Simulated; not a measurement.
**Response to strain in SnTe**

Take SnTe in the rock salt structure (space group Fm-3m, No. 225; a = 6.409 Å) as the base. Axes: x, y, z lie along the cube axes.

Strains are applied to the cell and any free atomic positions relax; under biaxial strain the out-of-plane vector relaxes too; under stress the whole cell relaxes.

Level of theory: PBE, spin-orbit coupling left out, earlier PAW set.

Notes on the quantities. energy relative to the base: free energy F.

```tsv
case	band gap	volume per atom	energy relative to the base
base	0.05 eV	32.91 Å³	0 meV/atom
biaxial strain −4.18 %, plane normal [001], relaxed out of plane	zero	30.29 Å³	+50 meV/atom
biaxial strain −0.90 %, plane normal [001], relaxed out of plane	zero	32.34 Å³	+2.1 meV/atom
isotropic strain +5.32 %	0.42 eV	38.45 Å³	+89 meV/atom
uniaxial strain ε_zz = +2.01 %	0.09 eV	33.57 Å³	+4.4 meV/atom
uniaxial strain ε_zz = +2.79 %	0.09 eV	33.83 Å³	+8.1 meV/atom
uniaxial stress, 5 GPa tension along x	zero	34.97 Å³	+41 meV/atom
tensor shear ε_yz = +1.80 %	zero	32.90 Å³	+2.2 meV/atom
uniaxial stress, 3 GPa compression along z	zero	32.20 Å³	+6.6 meV/atom
uniaxial stress, 3 GPa tension along x	0.08 eV	33.90 Å³	+11 meV/atom
```

With Te present, leaving out spin-orbit coupling can change the band edges. Stability under load was not tested beyond the relaxation. All final runs are without spin polarisation. Gaps under 0.05 eV, about the width of the smearing, are given as zero. A zero or small gap of SnTe can be the functional's error rather than a property of the material.
